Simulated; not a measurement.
## Sb2Te3, stacking variants

Take Sb$_{2}$Te$_{3}$ in the Bi2Te3 type structure (space group R-3m, No. 166) as the base.

```xyz
5
Lattice="2.1382 1.2345 9.9419 -2.1382 1.2345 9.9419 0.0000 -2.4690 9.9419" Properties=species:S:1:pos:R:3 pbc="T T T"
Sb     0.0000     0.0000    11.9023
Sb     0.0000     0.0000    17.9235
Te     0.0000     0.0000     0.0000
Te     0.0000     0.0000     6.2681
Te     0.0000     0.0000    23.5577
```

Each stacking is fully relaxed; a/√3 is a third of the long diagonal of a hexagonal layer's cell. All rows are hypothetical stackings, and none is the base: the R-3m row shifts its layers the opposite way to the base, which puts Te atop Te across the gap between layers.

Levels (PAW, earlier PAW set): PBE-D3(BJ) (420 eV, spin-orbit coupling left out); r2SCAN+rVV10 (500 eV, spin-orbit coupling left out).

The base cell above is that of PBE-D3(BJ); each level relaxes its own structures.

```json
[
 {"case": "one layer a cell, next layer not shifted, start P-3m1", "volume per atom, PBE-D3(BJ)": "32.24 Å³", "volume per atom, r2SCAN+rVV10": "[?]"},
 {"case": "one layer a cell, next layer shifted by a/√3 one way, start R-3m", "volume per atom, PBE-D3(BJ)": "34.55 Å³", "volume per atom, r2SCAN+rVV10": "35.62 Å³"},
 {"case": "two layers a cell, second shifted by a/√3 one way, start P-3m1", "volume per atom, PBE-D3(BJ)": "33.06 Å³", "volume per atom, r2SCAN+rVV10": "34.23 Å³"},
 {"case": "two layers a cell, second turned by 180° and not shifted, start P6_3/mmc", "volume per atom, PBE-D3(BJ)": "34.69 Å³", "volume per atom, r2SCAN+rVV10": "35.72 Å³"},
 {"case": "two layers a cell, second turned by 180° and shifted by a/√3 one way, start P6_3mc", "volume per atom, PBE-D3(BJ)": "31.82 Å³", "volume per atom, r2SCAN+rVV10": "[?]"}
]
```

Q: Complete the table.

A: 
- one layer a cell, next layer not shifted, start P-3m1, volume per atom, r2SCAN+rVV10: 33.43 Å³
- two layers a cell, second turned by 180° and shifted by a/√3 one way, start P6_3mc, volume per atom, r2SCAN+rVV10: 33.06 Å³

PBE-D3(BJ) lies below r2SCAN+rVV10 in every row, by 1.04 Å³ to 1.24 Å³. They put the cases in the same order.

Stability against distortions was not tested.
